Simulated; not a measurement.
Functionals compared on CH3 on the 1x1 (111) surface of fcc Ag, one in a 2x2 cell, started at the site 'top Ag', in the program (plane waves, PAW). The structure was relaxed with PBE; the other rows are single points on it, each with its references at the same level. Cutoff 420 eV (500 eV for r2SCAN).

Set-up: 20 atoms, 7.1 Å thick at the start under the adsorbate (thin: gaps and levels are the slab's own); mesh 6x6x1; 0.1 eV smearing; dipole correction on; 8 atoms held, the rest relaxed; held to the start's symmetry, so lower structures may exist; spin-polarised, no spin-orbit, no U, no dispersion correction. The starting moment vanished. At the end it is bonded to Ag. In PBE it is, or lies within 0.03 eV of, the lowest of the starts that converged. These notes are the PBE run's. r2SCAN: The program's check for a lower electronic state was not made. Adsorption energies are against CH4(g) − ½ H2(g). A negative adsorption energy means that the adsorbate is more stable on the surface than in its reference.

```
functional  adsorption energy (eV)  work function of the top face (eV)  change of the work function (eV)  magnetic moment of the cell (μB)  rough cost of the single point
----------  ----------------------  ----------------------------------  --------------------------------  --------------------------------  ------------------------------
PBE                           1.52                                4.50                              0.06                              0.00                               –
RPBE                          1.64                                4.40                              0.15                              0.00   around 5 core-minutes (rough)
r2SCAN                        1.45                                4.51                              0.11                              0.00          roughly 9 core-minutes
```

The program is an electronic-structure code.
